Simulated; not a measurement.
Consider a 20-atom cell of (Ba,Pb)TiO3 started in the perovskite structure, site fractions Ba 0.250, Pb 0.750, short-range order -0.33 in the first shell of the mixed sites (0 is random, a negative value favours unlike neighbours), space group Amm2 at the end, an ordered arrangement that its symmetry holds. Its start:

```
BaPb3Ti4O12
1.0
    3.87359     4.66156    -0.00102
   -3.86863     4.66501    -0.00044
    0.00052     0.00115     7.74550
Pb Ba Ti O
3 1 4 12
Direct
  0.93746   0.93580   0.99826
  0.93611   0.93444   0.49828
  0.44070   0.43904   0.99826
  0.47579   0.47407   0.49827
  0.46586   0.97251   0.24813
  0.46586   0.97251   0.74840
  0.97421   0.46420   0.24815
  0.97422   0.46419   0.74840
  0.52413   0.02217   0.99826
  0.52039   0.00854   0.49827
  0.02388   0.52244   0.99827
  0.01029   0.51870   0.49828
  0.28208   0.78154   0.24924
  0.28208   0.78154   0.74729
  0.78326   0.28041   0.24927
  0.78325   0.28041   0.74727
  0.27186   0.27017   0.24567
  0.27186   0.27016   0.75087
  0.76878   0.76710   0.24801
  0.76877   0.76709   0.74852
```

Computed with PBE (plane waves to 420 eV, PAW). Spin–orbit coupling is left out; the runs are not spin-polarised; with elements this heavy it can move edges by tenths of an eV. Its k-point mesh 4×4×3, Fermi–Dirac width 0.01 eV.

Task: Predict the alloy's volume, bond lengths and gap.

Result (the cell is strongly elongated along the polar axis, with five-fold coordinated Ti; PBE is known to exaggerate this distortion in PbTiO3, and the volume with it): 
| Quantity | Value |
|---|---|
| volume per atom | 14.13 Å³ |
| O–Ti bonds | 1.943 Å on average, from 1.746 to 2.020 (20) |
| O–Pb bonds | 2.474 Å on average, from 2.460 to 2.480 (12) |
| Pb–Ti nearest distances (not bonds) | 3.422 Å on average, from 3.412 to 3.432 (12) |
| Ba–O bonds | 2.975 Å on average, from 2.734 to 3.421 (12) |
| PBE gap over the mesh and listed points off it | 2.19 eV |
